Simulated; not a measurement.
An input (r2SCAN, spin-orbit coupling left out):

Input:
```yaml
crystal:
  lattice:
    - [-1.4602771196, 1.4602771196, 1.4602771196]
    - [1.4602771196, -1.4602771196, 1.4602771196]
    - [1.4602771196, 1.4602771196, -1.4602771196]
  atoms:
    - { symbol: Mo, position: [0, 0, 0] }
basis: { ecutwfc: 500, ecutrho_ratio: 4, xc_grid: 4, fft_grid_basis: typed }
kpoints: { mp_grid: { grid: [21, 21, 21] } }
hamiltonian:
  xc: r2scan
  dispersion: none
  pseudopotentials: { kind: paw }
scf: { occupations: { method: fermi_dirac, width: 0.05 }, convergence: { dr2_threshold: 0.0000000001 } }
output: { forces: true, stress: true }
checkpoint: { write: state.ck, write_every: 1000 }
```

Task: Which set-up lines will the program print for symmetry, k-points, plane waves at Γ and bands?

Result: Space group Im-3m (ITA 229) with 48 operations, k-points 286 of 9261, 321 plane waves at Γ, 11 bands.

Task: And the final pressure?

Result: 97.94 GPa (compression positive).

The cell of this bcc molybdenum was relaxed with PBE at 100 GPa and not relaxed again with r2SCAN.
